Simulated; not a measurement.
**Short convergence ladders for CuGaSe₂ (C2, 8 atoms in the cell)**

```
CuGaSe2
1.0
   -2.79097     2.79097     5.48245
    2.79097    -2.79097     5.48245
    2.79097     2.79097    -5.48245
Ga Cu Se
2 2 4
Direct
  0.50456   0.50456   0.00000
  0.25000   0.75000   0.50000
  0.00000   0.00000   0.00000
  0.75000   0.25000   0.50000
  0.87500   0.87500   0.50000
  0.12500   0.62500   0.00000
  0.37500   0.37500   0.50000
  0.62500   0.12500   0.00000
```

Base method: PBE (plane waves, PAW).

Base settings: basis.ecutwfc = 30.9 Ry; kpoints.mp_grid.grid = 3 3 3; hamiltonian.xc = pbe; hamiltonian.pseudopotentials = {kind: paw} (the program's default PAW files); scf.occupations.method = fermi_dirac; scf.occupations.width = 0.0007 Ry.

The count of work is k-points × plane waves × bands × iterations; it is no time. Core times come from one kind of shared machine, to one figure; runs under 30 s give none. Their noise is as large as the differences between neighbouring meshes, so they don't rank these; the count of work does.

**Shifted k-point meshes**

In this ladder: kpoints.mp_grid.shift = 0.5 0.5 0.5.

Shifted meshes do not hold Γ, so a gap read on them misses any band edge there. Here that matters: the base run's unshifted 3 3 3 mesh, which holds Γ, gives 0.31 eV, below every gap in this table.

Only quantities that move along the ladder and can be compared are tabulated.

| kpoints.mp_grid.grid | free energy less the last step's (meV/atom) | pressure (GPa) | largest difference of a force vector from the last step's (eV/Å) | gap on the mesh (eV) | count of work / last | core time / last (rough) |
|---|---|---|---|---|---|---|
| 2 2 2 | -0.31 | 4.53 | 0.028 | 2.213 | 0.016 | – |
| 3 3 3 | -0.86 | 4.32 | 0.004 | 1.565 | 0.027 | – |
| 4 4 4 | -0.30 | 4.30 | 0.001 | 1.202 | 0.060 | 0.2 |
| 5 5 5 | -0.11 | 4.30 | 0.001 | 0.979 | 0.11 | 0.1 |
| 6 6 6 | -0.04 | 4.30 | 0.000 | 0.839 | 0.18 | 0.6 |
| 7 7 7 | -0.02 | 4.29 | 0.000 | 0.745 | 0.27 | 0.3 |
| 8 8 8 | -0.01 | 4.29 | 0.000 | 0.678 | 0.40 | 0.5 |
| 9 9 9 | 0.00 | 4.29 | 0.000 | 0.624 | 0.56 | 1 |
| 11 11 11 | 0.00 | 4.29 | 0.000 | 0.539 | 1.0 | 1 |

Coarsest kpoints.mp_grid.grid that holds the pressure within 0.2 GPa of the last step, with all finer ones: 3 3 3, at 0.027 of the last step's count of work; the step before is off by 0.24 GPa.

Coarsest kpoints.mp_grid.grid that holds the forces within 0.02 eV/Å of the last step, with all finer ones: 3 3 3, at 0.027 of the last step's count of work; the step before is off by 0.028 eV/Å.

**The width of Fermi-Dirac smearing**

The mesh stays at the base's, so the ladder's end is converged at best in this setting alone.

Only quantities that move along the ladder and can be compared are tabulated.

```csv
scf.occupations.width,free energy less the last step's (meV/atom),pressure (GPa),largest difference of a force vector from the last step's (eV/Å)
0.0735 Ry,-439.75,9.86,0.403
0.0367 Ry,-55.18,5.78,0.167
0.0147 Ry,-3.16,4.49,0.025
0.0073 Ry,-0.48,4.33,0.010
0.0015 Ry,0.00,4.25,0.000
```

Widest scf.occupations.width that holds the forces within 0.02 eV/Å: not settled: the last two steps still differ by 0.010 eV/Å, over half the tolerance, so the ladder does not show it.

Widest scf.occupations.width that holds the free energy within 2 meV/atom of the last step, with all finer ones: 0.0073 Ry; the step before is off by 3.2 meV/atom.

Widest scf.occupations.width that holds the pressure within 0.5 GPa of the last step, with all finer ones: 0.0147 Ry; the step before is off by 1.5 GPa.

On the base run: the starting cell has typed, rounded lattice constants, without a prior relaxation at this level. Its lattice was rescaled by up to half a per cent. One atom was moved a little off its site on purpose, which lowers the symmetry of the chalcopyrite structure to C2. In the base run, with a pressure of about 4 GPa the cell is away from its equilibrium volume at this level. The program's pressure includes its estimate of the finite-basis (Pulay) stress.

Left out of this page: 2 runs of the series stopped by limits of time or memory.

Keys are those of the program.
